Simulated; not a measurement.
Ca2ZnN2 (I4/mmm, No. 139), treated with PBE-D3(BJ) (plane waves, PAW).

Run with plane-wave cutoff 500 eV, 16×16×16 k mesh, Fermi–Dirac smearing 0.05 eV, scalar-relativistic PAW data made under PBE.

Computed at the level's own relaxed cell.

Question: Predict the equilibrium volume per atom, lattice parameter a, lattice parameter c and band gap.

Answer: 
equilibrium volume per atom: 15.70 Å³/atom
lattice parameter a: 3.546 Å
lattice parameter c: 12.488 Å
band gap: 0.69 eV (on the SCF k mesh)

Measured, for comparison: band gap 1.6 eV (temperature not stated, no zero-point or thermal correction; as tabulated in Kumar and Gautam (2023), arXiv:2209.12458). Computed (rounded) less measured: band gap -0.91 eV.

Static lattice: no zero-point or thermal effects.

Computing time: around 4 core-minutes (rough).
